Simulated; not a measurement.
The parent structure is Bi2Se3 in the Bi2Te3 type structure (space group R-3m, No. 166; a = 4.081 Å, c = 27.666 Å (hexagonal axes)).

It is then changed as follows: a hydrostatic pressure of 0.7 GPa.

Levels (PAW): PBEsol-D3(BJ) (420 eV, no spin-orbit coupling); r2SCAN (500 eV, no SOC); HSE06 (420 eV, scalar-relativistic without spin-orbit coupling); PBEsol+SOC (420 eV, with spin-orbit coupling).

One geometry, relaxed with PBEsol-D3(BJ), under each level:

Notes on the quantities. band gap: with spin-orbit coupling, both band edges lie away from the special points, at general points of a 9×9×9 mesh, so the PBEsol+SOC gap is uncertain and an upper bound.

```json
[
 {"level": "PBEsol-D3(BJ)", "band gap": "0.05 eV", "lowest conduction level above the VBM at special points": "Γ 0.05 eV; L 0.57 eV; T 0.78 eV; F 1.02 eV"},
 {"level": "r2SCAN", "band gap": "0.28 eV", "lowest conduction level above the VBM at special points": "Γ 0.28 eV; L 0.79 eV; T 0.92 eV; F 1.21 eV"},
 {"level": "HSE06", "band gap": "0.40 eV", "lowest conduction level above the VBM at special points": "Γ 0.40 eV; L 0.96 eV; T 1.10 eV"},
 {"level": "PBEsol+SOC", "band gap": "0.31 eV", "lowest conduction level above the VBM at special points": "Γ 0.38 eV; L 0.56 eV; T 0.64 eV; F 1.12 eV"}
]
```

Higher levels are single points at the geometry relaxed with the first level. HSE06 gaps are upper bounds (no full band path). Differences between runs with and without spin-orbit coupling are approximate. With Bi present, leaving out spin-orbit coupling can shift gaps and masses markedly. No symmetry-breaking start was tried, so stability is untested. Whether a small gap is open or closed can change with the level of theory.
